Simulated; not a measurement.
Consider GaNi₃ in the Cu3Au type structure (space group Pm-3m, No. 221; a = 3.529 Å; weakly magnetic (sensitive to the mesh)).

All numbers come from Kohn–Sham DFT with the PBEsol functional, run with PAW and 420 eV plane waves, without spin-orbit coupling.

For the base:

```
Quantity                Value
-------------------  --------
Lattice parameter a  352.9 pm
Band gap                 zero
```

The change: full substitution Ga → Al; the structure is relaxed again.

Tabulated Pauling electronegativity and covalent radius: Ga 1.81, 1.22 Å; Al 1.61, 1.21 Å.

Question: What happens to the lattice parameter a?

Answer: The lattice parameter a shrinks by 1.0 pm (352.9 pm → 351.9 pm).

Question: Estimate the effect on the band gap.

Answer: The band gap stays zero.

The magnetic state is the one reached from the starting moments; the real material's order can differ, and small cells can't hold many antiferromagnetic ones. Stability against distortions was not tested.
